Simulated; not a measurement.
LiNbO3 (R-3c) under hydrostatic pressure

Cell and atoms are relaxed with PBEsol to each stress (compression positive); bands and masses by PBEsol, rigid bands (plane waves, PAW, scalar-relativistic).

```cif
data_Li6Nb6O18
_chemical_formula_sum 'Li6 Nb6 O18'
_space_group_name_H-M_alt 'R-3c :H'
_space_group_IT_number 167
_space_group_name_Hall '-R 3 2"c'
_cell_length_a 5.18241
_cell_length_b 5.18241
_cell_length_c 13.64731
_cell_angle_alpha 90.000
_cell_angle_beta 90.000
_cell_angle_gamma 120.000
loop_
_atom_site_label
_atom_site_type_symbol
_atom_site_symmetry_multiplicity
_atom_site_Wyckoff_symbol
_atom_site_fract_x
_atom_site_fract_y
_atom_site_fract_z
_atom_site_occupancy
Li1 Li 6 a 0.00000 0.00000 0.25000 1
Nb1 Nb 6 b 0.00000 0.00000 0.00000 1
O1 O 18 e 0.62039 0.62039 0.25000 1
```
(The calculation used a cell of 10 atoms; values per cell refer to that cell.)

| stress (GPa) | ln(V/V₀) (%) | gap (eV) | mean mₑ* |
|---|---|---|---|
| -2.00 | 1.36 | 2.508 | 0.60 |
| 0 | 0 | 2.553 | 0.61 |
| 5.00 | -3.05 | 2.650 | 0.62 |
| 15.00 | -8.10 | 2.723 | 0.64 |

 Masses are conductivity masses at 300 K in electron masses, harmonic means over x, y and z.

**Question.** Estimate the bulk modulus from the two loads next to zero.

**Answer.** B ≈ −Δp/Δln V = 7.00 GPa/4.41 % = 159 GPa (PBEsol), a mean over this interval.

**Question.** How fast does the gap move on either side of zero load?

**Answer.** Under tension, (2.508 − 2.553) eV over -2.00 GPa = 22 meV/GPa, or about -3.3 eV per unit ln V; under compression, (2.650 − 2.553) eV over 5.00 GPa = 19 meV/GPa, or about -3.2 eV per unit ln V. The two slopes part by 3 meV/GPa; gaps are resolved to about 0.01 eV, which allows 7 meV/GPa, so these rows don't tell them apart.

Masses are those of dilute carriers in rigid bands with one relaxation time, without polarons. Third decimals of gaps are kept for the arithmetic. Spin-orbit coupling is left out; it splits the top of the valence band and so changes the gap and its response. Every relaxation keeps the starting phase (space group R-3c under this load), so a transition, a distortion that breaks the symmetry or fracture can't show.

LiNbO3 (R-3c) is not the form stable at room temperature and pressure; it is a metastable, high-pressure, high- or low-temperature or hypothetical form.
